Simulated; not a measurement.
Starting structure for H on the 1x1 (100) surface of rock-salt TiC (cut with top plane C + Ti), one in a 2x1 cell, started at the site 'bridge C-Ti (span 2.2 Å)'.

Host crystal: rock-salt TiC, a metal or without a clear band gap (PBE).

```yaml
crystal:
  lattice:
    - [6.12783, 0.00000, 0.00000]
    - [0.00000, 3.06391, 0.00000]
    - [0.00000, 0.00000, 25.50000]
  atoms:
    - { symbol: C, position: [0.00000, 0.00000, 0.37102] }
    - { symbol: C, position: [0.50000, 0.00000, 0.37102] }
    - { symbol: Ti, position: [0.25000, 0.50000, 0.37574] }
    - { symbol: Ti, position: [0.75000, 0.50000, 0.37574] }
    - { symbol: C, position: [0.25000, 0.50000, 0.45751] }
    - { symbol: C, position: [0.75000, 0.50000, 0.45751] }
    - { symbol: Ti, position: [0.00000, 0.00000, 0.45820] }
    - { symbol: Ti, position: [0.50000, 0.00000, 0.45820] }
    - { symbol: C, position: [0.00000, 0.00000, 0.54249] }
    - { symbol: C, position: [0.50000, 0.00000, 0.54249] }
    - { symbol: Ti, position: [0.25000, 0.50000, 0.54180] }
    - { symbol: Ti, position: [0.75000, 0.50000, 0.54180] }
    - { symbol: C, position: [0.25000, 0.50000, 0.62898] }
    - { symbol: C, position: [0.75000, 0.50000, 0.62898] }
    - { symbol: Ti, position: [0.00000, 0.00000, 0.62426] }
    - { symbol: Ti, position: [0.50000, 0.00000, 0.62426] }
    - { symbol: H, position: [0.12500, 0.25000, 0.68859] }
```

These are PBE (plane waves to 420 eV, PAW) values and carry that method's errors.

Slab: 17 atoms, 6.6 Å thick at the start under the adsorbate (thin: gaps and levels are the slab's own); k 5x10x1, smearing 0.1 eV, dipole-corrected; 8 atoms held, the rest relaxed; no symmetry held; no spin, no spin-orbit, no U, no dispersion correction. Held atoms (counted from 1): 1, 2, 3, 4, 5, 6, 7, 8.

**Question.** Which atoms move most when this structure relaxes, how far, and what energy is gained?

**Answer.** the energy falls by 1.74 eV. At the end it is bonded to C. In PBE it is, or lies within 0.03 eV of, the lowest of the starts that converged. Moves over a fifth of the largest (Å, atoms counted from 1):

```csv
atom,Δx,Δy,Δz
H17,0.76,0.76,-0.33
```

Path of the relaxation:

| step | E − E_final (eV) | largest force component (eV/Å) |
|---|---|---|
| 1 | 1.741 | 1.268 |
| 3 | 0.690 | 2.181 |
| 4 | 0.149 | 1.050 |
| 6 | 0.021 | 0.464 |
| 7 | 0.009 | 0.073 |
| 10 | 0.001 | 0.016 |
| 11 | 0.000 | 0.143 |
| 13 | 0.000 | 0.003 |
